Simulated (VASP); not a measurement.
BAs: energy against volume

BAs (zinc blende, F-43m, 13.966 Å³/atom and stress up to 0.01 GPa in the relaxed cell, cube axes along x, y and z) under an equal strain ε along all three axes. PBE in VASP (plane waves, PAW), 600 eV, 12×12×12 Γ-centred mesh, Gaussian smearing 0.05 eV; ions are relaxed, or left where forces stay under 0.02 eV/Å, within the symmetry of each cell.

Here V stands for volume and E for E less E0.

| volume (Å³/atom) | E less E0 (meV/atom) | pressure (GPa) |
|---|---|---|
| 12.747 | ? | ? |
| 13.145 | 22.20 | 9.06 |
| 13.347 | 12.32 | 6.57 |
| 13.552 | 5.41 | 4.23 |
| 13.758 | 1.35 | 2.05 |
| 13.966 | 0.00 | 0.00 |
| 14.177 | 1.24 | -1.92 |
| 14.390 | 4.95 | -3.70 |
| 14.604 | 11.01 | -5.37 |
| 14.821 | 19.30 | -6.92 |

The 9 complete rows are fitted with the third-order Birch-Murnaghan form, a cubic in V^(-2/3), E against V. With u = V^(-2/3) - 0.173, the rows have u = 0.006539, 0.004723, 0.002926, 0.001166, -0.000568, -0.002283, -0.003972, -0.005627, -0.007265. Least squares gives E = 0.156 + 517.29·u + 435281·u² + 173287·u³. Residuals (row less fit): 0.001, -0.007, 0.009, -0.001, -0.003, -0.002, -0.008, 0.013, -0.006; standard error 0.009 (degrees of freedom: 5). Its minimum lies at u = -0.000594, so V0 = (0.172406)^(-3/2) = 13.97. There d²E/du² = 869900 and d³E/du³ = 1040000, so B0 = (4/9) × 13.97^(-7/3) × 869900 × 0.160218 = 132 GPa (the last factor turns the table's units into GPa).

Problem. What does the fit predict for E at V = 12.747, and how far is the calculated value from it?

Solution. u = 0.010257, so E = 0.156 + 517.29 × 0.010257 + 435281 × 0.010257² + 173287 × 0.010257³ = 51.443 meV/atom. The calculation gives 51.46 meV/atom, 0.017 meV/atom above the prediction (0.0 % of the range of E in the table). The row lies outside the fitted rows, so this is an extrapolation. From the scatter of the fitted rows alone, a prediction at this place has a standard error of 0.044 meV/atom, so the miss is 0.4 times that.

Other structures, which can take over under pressure, weren't tried. The same form fitted to the pressure column gives B0' = 4.2. Rows are the converged runs of the series near zero and its far end; series whose fitted rows scatter by over a few per cent of the range, as at a crossing or softening among them, aren't shown in this form.
